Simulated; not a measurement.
# BaTiO3, response to strain

The reference is BaTiO₃ in the cubic perovskite structure (space group Pm-3m, No. 221; a = 3.9699 Å). Axes: x, y, z lie along the cube axes.

Strains are applied to the cell and any free atomic positions relax; under biaxial strain the out-of-plane vector relaxes too.

Calculations: PBEsol (plane waves to 420 eV, PAW, no SOC).

Candidates:
(a) biaxial strain +2.00 %, plane normal [111], relaxed out of plane
(b) biaxial strain +1.00 %, plane normal [111], relaxed out of plane
(c) biaxial strain +0.50 %, plane normal [111], relaxed out of plane
(d) biaxial strain +2.50 %, plane normal [111], relaxed out of plane
(e) biaxial strain +1.50 %, plane normal [111], relaxed out of plane

Notes on the quantities. energy relative to the base: free energy F.

Q: Order them by energy relative to the base, highest first.

A: (d) biaxial strain +2.50 %, plane normal [111], relaxed out of plane (+18 meV/atom), (a) biaxial strain +2.00 %, plane normal [111], relaxed out of plane (+12 meV/atom), (e) biaxial strain +1.50 %, plane normal [111], relaxed out of plane (+6.6 meV/atom), (b) biaxial strain +1.00 %, plane normal [111], relaxed out of plane (+2.9 meV/atom), (c) biaxial strain +0.50 %, plane normal [111], relaxed out of plane (+0.7 meV/atom)

No phonon test of stability was made. The final runs are not spin-polarised. Many cubic perovskites are stable only at high temperature; tilts and polar distortions were not tested. This is not the structure that BaTiO3 has at room temperature and ambient pressure.

The program is a code for electronic structure.
